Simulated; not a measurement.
The parent structure is InP in the zinc blende structure (space group F-43m, No. 216; a = 5.9595 Å). Axes: x, y, z lie along the cube axes.

Calculations: PBE, spin-orbit coupling left out.

Strains are applied to the cell and any free atomic positions relax.

One change was made to it. Results:

```json
[
 {"quantity": "electron mass", "base": "0.037 mₑ (at Γ)", "after": "0.035 mₑ along z, 0.032 mₑ across (at Γ)"},
 {"quantity": "energy relative to the base (free energy F)", "base": "0 meV/atom", "after": "+0.7 meV/atom"},
 {"quantity": "pressure (mean of the normal stresses, compression positive)", "base": "0.0 kbar", "after": "-5.8 kbar"},
 {"quantity": "valence-band top at Γ (three highest levels, from the VBM)", "base": "0.00, 0.00, 0.00 eV", "after": "0.00, 0.00, -0.05 eV"}
]
```

Problem. Which of these changes matches the shifts?
A. uniaxial strain ε_zz = +1.00 %
B. uniaxial strain ε_zz = +2.00 %
C. uniaxial strain ε_zz = −0.50 %
D. uniaxial strain ε_zz = −2.00 %

Solution. A, uniaxial strain ε_zz = +1.00 %. For comparison, the electron mass in the other runs: uniaxial strain ε_zz = −0.50 % gives 0.039 mₑ (at Γ); uniaxial strain ε_zz = −2.00 % gives 0.041 mₑ along z, 0.046 mₑ across (at Γ); uniaxial strain ε_zz = +2.00 % gives 0.032 mₑ along z, 0.027 mₑ across (at Γ).

The levels and masses belong to the bands next to the band gap. Masses are band curvatures over ±0.01 Å⁻¹ around the edge. Stability against distortions was not tested.
